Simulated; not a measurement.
**(CaS)n/(LiBr)m (001) superlattices, rock salt type**

Atoms and period relaxed at a fixed in-plane lattice; gaps on the mesh and listed points. Materials are held in the type named, stable or not.

The numbers are results of PBE (plane waves to 420 eV, PAW), not measurements. No spin–orbit coupling; PBE gaps are too small against experiment.

```tsv
n/m	in-plane lattice	period (Å)	PBE gap (eV)
(1) 6/6	BaO	33.85	2.38
(2) 5/5	CaS	27.80	2.50
(3) 6/6	CaS	33.34	2.48
(4) 9/3	CaS	33.88	2.43
(5) 2/18	LiBr	55.59	2.67
(6) 4/16	LiBr	55.90	2.41
(7) 6/6	LiBr	34.10	[?]
```

Question: What belongs in the gaps?

Answer: 
- (7) 6/6, PBE gap (eV): 2.33
